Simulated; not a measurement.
Consider TaS2 in the CdI2 type structure (space group P-3m1, No. 164; a = 3.275 Å, c = 5.588 Å; layered, stacked along the Cartesian z axis).

Computed with PBEsol-D3(BJ), no spin-orbit coupling.

Base values:

The shortest interatomic distance comes out as 244.5 pm.

Perturbation: a free-standing slab of 2 layers (6 atoms, 3 a layer) is cut normal to the stacking axis, with 15 Å of vacuum and the in-plane cell relaxed.

Task: Estimate the effect on the excess energy per area of both faces, thickness between the outermost nuclei and shortest interatomic distance.

Result: The excess energy per area of both faces (slab less bulk energy over the cell's area: twice a surface energy) comes out as 1.0 J/m² (uncertain by up to 0.1 J/m²); the thickness between the outermost nuclei is 8.70 Å; the shortest interatomic distance stays 244.5 pm.

Slab and bulk use different k-meshes, which limits the precision of the excess energy. Whether these cells are dynamically stable was not tested. All final runs are without spin polarisation. An odd electron count without spin: TaS2.
